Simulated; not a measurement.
The parent structure is MgO in the wurtzite structure (space group P6_3mc, No. 186; a = 3.303 Å, c = 5.021 Å; a cell from a computed database, its experimental status unchecked).

All numbers come from an electronic-structure code, PBEsol, PAW, cutoff 420 eV, no SOC.

Before the change:

```
Item                   Result
-------------------  --------
Lattice parameter a  330.3 pm
```

Now apply this change: every Mg is replaced by Al, then cell and atoms are relaxed.

Tabulated Pauling electronegativity and covalent radius: Mg 1.31, 1.41 Å; Al 1.61, 1.21 Å.

How does this affect the lattice parameter a?

The lattice parameter a shrinks by 36.3 pm, from 330.3 pm to 294.0 pm.

No phonon test of stability was made. As relaxed here, AlO is a hypothetical phase, not in the database extracts checked. The final runs are not spin-polarised. AlO changed shape or symmetry markedly on relaxing and may have left the parent's structure type. This is not the structure that MgO has at room temperature and ambient pressure.
